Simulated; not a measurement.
Structure of amorphous In₃₈O₅₇H (periodic cell):

```xyz
96
Lattice="11.1833 0.0000 0.0000 0.0000 11.1833 0.0000 0.0000 0.0000 11.1833" Properties=species:S:1:pos:R:3 pbc="T T T"
In     9.7469     5.3212     3.8080
In     3.0129     3.9380     9.6876
In     5.9589     5.2933     9.1662
In     9.5546     2.3301     1.8294
In     9.8602     7.7098     6.1770
In     2.8522     1.1468     0.5154
In     3.5246     1.2301     5.0044
In     0.1787     9.6524     8.9334
In     8.9326     3.9373     7.0582
In     3.9311     9.5942     2.1832
In     6.5328     7.5623     1.5855
In     4.7108     4.4171     1.2347
In     1.9829     3.5771     3.5063
In     0.6698     0.2483     2.6645
In     6.1301     1.0889     2.3267
In     6.3289     3.9242     4.1748
In     0.1164     5.0513     8.6341
In     0.7539     5.4534     0.7321
In     2.3315     9.2325     5.4650
In     8.3375    10.7047     8.0290
In     5.9538    10.0465     4.9531
In     8.6537     4.9021     0.1670
In     3.5434     7.6287    10.0632
In     3.6337     4.9191     6.6122
In     8.7821     7.6443     9.7003
In     9.1981    10.4537     0.3184
In     0.7399     8.6198     1.0251
In     1.6205     6.5973     3.5954
In    11.0413     1.9663     9.8974
In     3.0249    10.8746     8.4657
In     5.9719    10.3225    10.6555
In     8.3310     1.5442     4.7309
In     5.7305     8.2876     7.6961
In     7.3420     2.2694    10.1984
In     8.9676     9.2223     3.4307
In    11.0028     0.2011     5.7751
In     4.8993     6.8918     4.4088
In     5.7378     2.1157     7.4314
O     10.1873     5.9455    10.2258
O      4.7462     9.6279     9.0845
O      7.7951     9.6020     9.8896
O      3.0599     6.1930     5.0568
O      7.0624     9.5875     6.6823
O      8.5037     3.9333     4.9777
O      1.9806     1.1493     9.7293
O      4.7372     0.1093     0.9572
O      9.6781     8.7481     7.9874
O      4.4120     6.7452     8.2267
O      7.7219     2.4714     2.8307
O      7.9560     9.1315     1.6165
O      4.5661     3.7357     8.1622
O      7.6607     6.6906     0.0913
O      4.1215     0.7156     6.9692
O      5.0188     2.9410     2.7909
O      7.4071     0.6555     0.5049
O      0.0746     6.8934     2.1968
O     10.5798     9.8343     2.1946
O     10.4361     8.8639    10.7131
O      1.2347    10.4132     7.1260
O      2.5106     5.0508     2.1094
O      3.0089     3.1856     5.2730
O      7.5045    10.9547     3.8130
O      5.7998     5.7606     2.6389
O      5.6484     8.5336     3.3516
O      8.8999     7.1683     4.3351
O     10.7193     0.9575     0.7852
O     10.3724     1.4012     3.8480
O      2.5893     8.4953     3.4437
O      9.9956     5.7861     7.0865
O      6.2924     2.0855     5.4193
O      4.4126     8.7763     5.8860
O      2.0865    10.3641     1.3066
O      1.7146     0.0101     4.6363
O      2.1041     5.0597     8.1023
O      0.9896     3.8849    10.4992
O     10.0412     0.1444     9.3249
O      9.9041     4.4461     1.8702
O      3.9644     2.8169    11.1598
O      6.6623     0.8134     8.8485
O     10.0813     9.5935     5.1634
O      4.9022     8.5102     0.5164
O      0.8778     7.6287     5.7504
O      4.2707     5.5518    10.6199
O      7.2832     3.5738     8.2873
O     10.5796     3.1366     8.1285
O      0.5149     4.8563     4.3166
O      9.2356     2.9043    10.8462
O      2.1369     9.1812     9.3925
O      9.1853     0.9729     6.5874
O      1.8748     7.1380     0.0705
O      7.2059     6.8651     8.4473
O      6.6301     4.0787    11.0224
O      1.9791     1.8675     2.3447
O      4.6177    11.1803     3.7177
O      5.6092     5.3002     5.6132
H      1.3367     6.8883     6.1980
```

The numbers are results of PBE, scalar-relativistic without spin-orbit coupling (plane waves to 420 eV, PAW), not measurements. The usual formal charges leave 1 electrons over, so the level spacing at the Fermi energy parts defect or band states and needn't be the band gap.

Preparation: random packing, an ab initio melt and quench, and a relaxation. It is a model cell: composition and starting density were chosen by hand, and all elements were melted together. No dispersion term was used. Its density started from a set value of 6.26 and ended at 6.26 g/cm³. Cooling (nominally 200 K/ps over its main leg) ran many orders faster than in experiment, which tends to leave more defects and strain. Values belong to this one cell and scatter from quench to quench. The volume was held where the preparation left it, at a PBE pressure of -0.5 GPa (tension). Stress components on the final sampling reach 0.7 GPa.

Bonds are counted up to In-In 3.12 Å, In-O 2.70 Å, In-H 2.08 Å, O-O 1.58 Å, O-H 1.16 Å, H-H 0.90 Å. Two cations that share two anions don't count as bonded, nor two that share one unless they lie closer than In-In 3.04 Å.

Problem. Give the coordination numbers, mean bond lengths and angles.

Solution. 
```json
{
  "Mean coordination of In by anions": "5.34 (4 with 4, 18 with 5, 15 with 6, 1 with 7)",
  "Mean coordination of O": "3.58 (24 with 3, 33 with 4)",
  "Mean coordination of H": "1.00 (1 with 1)",
  "Mean In-O bond": "2.206 Å (spread 0.107 Å, 203 counted)",
  "Bond angle at In": "mean 105.4°, spread 28.6°",
  "Bond angle at O": "mean 110.4°, spread 16.3°"
}
```

Problem. List the pairs of like atoms that count as bonded by the rules above.

Solution. There are none by these rules.
